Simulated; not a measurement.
Diamond-type stackings of C, in which each letter is a double layer and each atom has four bonds, whether or not another structure of C lies lower:

A. C, stacking ACBC
B. C, stacking ABC
C. C, stacking AC
D. C, stacking ACBABABCAC

Levels used, each named beside its values: PBE (plane waves to 420 eV, PAW); HSE06 (plane waves to 420 eV, PAW). Geometries and values that name no level are of the first. No spin–orbit coupling; PBE gaps are too small against experiment. HSE06 ran on meshes of its own (6×6×6); its edges and gaps are taken over the mesh and over extra points off it, mostly where PBE has its edges.

Question: Order them by energy over the cubic form, lowest first.

Answer: B (0.0 meV/atom), A (9.1 meV/atom), D (13.6 meV/atom), C (24.6 meV/atom)
